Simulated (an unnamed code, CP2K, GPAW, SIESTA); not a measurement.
## Code comparison for SrTe (Fm-3m, 2 atoms in the cell)

Band-structure calculation.

```
CELL_PARAMETERS angstrom
      0.00000     3.33599     3.33599
      3.33599     0.00000     3.33599
      3.33599     3.33599     0.00000
ATOMIC_POSITIONS crystal
  Sr 0.00000 0.00000 0.00000
  Te 0.50000 0.50000 0.50000
```

Shared settings, as the unnamed code writes them: kpoints.mp_grid.grid = 9 9 9; scf.occupations.method = fermi_dirac; scf.occupations.width = 0.0007 Ry. Potentials and cutoffs stand in the table.

```csv
code,model,gap along the path (eV),smallest direct gap (eV),cutoff
unnamed code,"PBE, default PAW files",1.73,2.46,30.9 Ry
GPAW,"PBE, GPAW PAW datasets PBE (gpaw-data 1.0.1)",1.75,2.48,600 eV
SIESTA,"GGA PBE, numerical atomic orbitals DZP, PseudoDojo PBE standard norm-conserving potentials (rewritten from UPF to PSML)",2.80,2.80,grid 300 Ry
CP2K,"PBE, GPW, DZVP-MOLOPT-SR-GTH basis, GTH-PBE potentials (GTH_POTENTIALS)",2.09,2.80,grid 500 Ry
```

On the unnamed code's run: spin-orbit coupling is off.

The spread over the programs that give each value: gap along the path within 1.07 eV; smallest direct gap within 0.34 eV.

SIESTA and CP2K use small atom-centred bases, whose incompleteness enters pressures, forces and empty levels differently from a plane-wave cutoff.

In the gap along the path, CP2K and SIESTA stand apart from the plane-wave programs.

The starting cell has typed, rounded lattice constants, without a prior relaxation at this level. Its lattice was rescaled by a random factor within 2.5 % of one.

Left out of this page: Quantum ESPRESSO, Elk and FLEUR (not drawn, or without a comparable value).

Keys are those of the unnamed code.
